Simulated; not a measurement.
Starting structure for F on the 1x1 (10-10) surface of wurtzite ZnO (cut with top plane O + Zn), one in a 1x1 cell, started at the site 'top Zn #2'.

Host crystal: wurtzite ZnO, with a band gap (PBE, scalar-relativistic without spin-orbit coupling).

```
CELL_PARAMETERS angstrom
      3.27949     0.00000     0.00000
      0.00000     5.29379     0.00000
      0.00000     0.00000    28.50000
ATOMIC_POSITIONS crystal
  O  0.50000 0.37743 0.33452
  Zn 0.50000 0.03125 0.34633
  O  0.00000 0.87215 0.36753
  Zn 0.00000 0.49479 0.36289
  O  0.00000 0.37176 0.43285
  Zn 0.00000 0.99599 0.43628
  O  0.50000 0.87015 0.46746
  Zn 0.50000 0.49048 0.46515
  O  0.50000 0.37015 0.53254
  Zn 0.50000 0.99048 0.53485
  O  0.00000 0.87176 0.56715
  Zn 0.00000 0.49599 0.56372
  O  0.00000 0.37215 0.63247
  Zn 0.00000 0.99479 0.63711
  O  0.50000 0.87743 0.66548
  Zn 0.50000 0.53125 0.65367
  F  0.00000 0.99479 0.70127
```

The numbers are results of PBE (plane waves to 420 eV, PAW), not measurements.

Model: 17-atom slab, 9.4 Å thick at the start under the adsorbate (thin: gaps and levels are the slab's own), 6x4x1 mesh, Fermi-Dirac 0.01 eV, dipole correction, 8 atoms held, the rest relaxed; symmetry of the start imposed; spin-polarised, no spin-orbit, no U, no dispersion correction. Held atoms (counted from 1): 1, 2, 3, 4, 5, 6, 7, 8.

**Question.** Which atoms move most when this structure relaxes, how far, and what energy is gained?

**Answer.** the energy falls by 2.31 eV; the adsorbate broke or entered a bond of the host. The run ends with a moment of 0.6 μB a cell, a value that depends on the mesh. At the end it is bonded to 2 Zn. In PBE this state lies 0.06 eV over the lowest of the starts that converged ('hollow O', where the adsorbate rearranged the host). Moves over a fifth of the largest (Å, atoms counted from 1):

| atom | Δx | Δy | Δz |
|---|---|---|---|
| F17 | 0.00 | 2.49 | 0.47 |
| Zn16 | 0.00 | -0.23 | 0.70 |

Path of the relaxation:

| step | E − E_final (eV) |
|---|---|
| 1 | 2.307 |
| 3 | 1.443 |
| 6 | 0.798 |
| 8 | 0.458 |
| 11 | 0.126 |
| 13 | 0.029 |
| 16 | 0.000 |
| 18 | 0.000 |
